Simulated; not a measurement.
Molecules adsorbed on wurtzite AlN(10-10)

Surface: wurtzite AlN(10-10), 3x2 cell, 3 double layers, lowest double layer fixed; cell 9.3 x 10.0 Å; about 6 Å thick over the host's atoms, 24 atoms held. The numbers are results of PBE-D3(BJ) (plane waves to 420 eV, PAW), not measurements. Energies are static, against the free molecule and the relaxed surface, one molecule a surface cell, each from one prepared geometry; negative means bound. Cells are small and meshes coarse, so shifts of a tenth of an eV are possible. Spin was allowed only where an open shell was expected (on metallic slabs mostly not); no spin-orbit coupling or Hubbard U.

```
molecule  D3 part (eV)  adsorption energy (eV)
--------  ------------  ----------------------
SiH4             -0.37                   -0.64
PH3              -0.34                   -1.01
GeH4             -0.34                   -0.57
H2               -0.13                   -0.31
NH3              -0.26                   -1.85
CO2              -0.32                   -2.42
H2Se             -0.38                       ?
```

Q: Fit the adsorption energy against its dispersion part for the complete rows, predict the missing entry, and say how much of the binding the dispersion term explains on this surface.

A: Means: D3 part -0.293, adsorption energy -1.133 eV; sum of products of deviations 0.0750, sum of squared deviations of the D3 part 0.0387; slope 1.94, intercept -0.57 eV, scatter 0.74 eV (root mean square). Prediction: 1.94 x (-0.38) + (-0.57) = -1.31 eV; computed: -1.12 eV, a miss of 0.19 eV. The scatter is nearly the spread of the energies (0.76 eV), so the dispersion part explains little of the differences here.
